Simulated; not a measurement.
**Effect of biaxial strain −4.49 %, plane normal [111], relaxed out of plane on KTaO3**

Take KTaO3 in the cubic perovskite structure (space group Pm-3m, No. 221; a = 3.989 Å) as the base. Axes: x, y, z lie along the cube axes.

It is then changed as follows: compressive biaxial strain of 4.49 % in the plane normal to [111], as in epitaxy on a mismatched substrate; the out-of-plane cell vector relaxes, while symmetry holds the atoms at their inversion centres, so that polar shifts and octahedral tilts cannot appear.

Calculations: unnamed code, r2SCAN, PAW, cutoff 500 eV, no SOC, earlier PAW set. Settings: 8×8×8 k-points, 0.05 eV Fermi–Dirac smearing.

```json
[
 {"quantity": "space group", "base": "Pm-3m (No. 221)", "changed": "R-3m (No. 166)", "shift": "–"},
 {"quantity": "shortest interatomic distance", "base": "1.995 Å", "changed": "1.962 Å", "shift": "-0.033 Å"},
 {"quantity": "energy relative to the base (free energy F)", "base": "0 meV/atom", "changed": "+65 meV/atom", "shift": "+65 meV/atom"},
 {"quantity": "band gap", "base": "2.64 eV", "changed": "2.56 eV", "shift": "-0.08 eV"},
 {"quantity": "gap character", "base": "–", "changed": "indirect, T → Γ", "shift": "–"},
 {"quantity": "smallest direct gap", "base": "3.30 eV", "changed": "3.06 eV", "shift": "-0.24 eV"},
 {"quantity": "out-of-plane strain", "base": "–", "changed": "+3.85 %", "shift": "–"},
 {"quantity": "ratio −ε⊥/ε∥", "base": "–", "changed": "0.86", "shift": "–"},
 {"quantity": "mean in-plane stress (compression positive)", "base": "–", "changed": "+19.0 GPa", "shift": "–"}
]
```

Final structure (turned so that z lies along the plane normal):

```xyz
5
Lattice="5.3884 0.0000 0.0000 2.6942 4.6665 0.0000 2.6942 -1.5555 2.3919" Properties=species:S:1:pos:R:3 pbc="T T T"
K      0.0000     0.0000     0.0000
Ta     2.6942     1.5555     1.1959
O      1.3471     2.3332     0.0000
O      4.0413     2.3332     0.0000
O      2.6942     0.0000     0.0000
```

Spin-orbit coupling, missing from the scalar runs, can matter with Ta. Whether these cells are dynamically stable was not tested. Labels are those of the standard path for the cell's own space group.
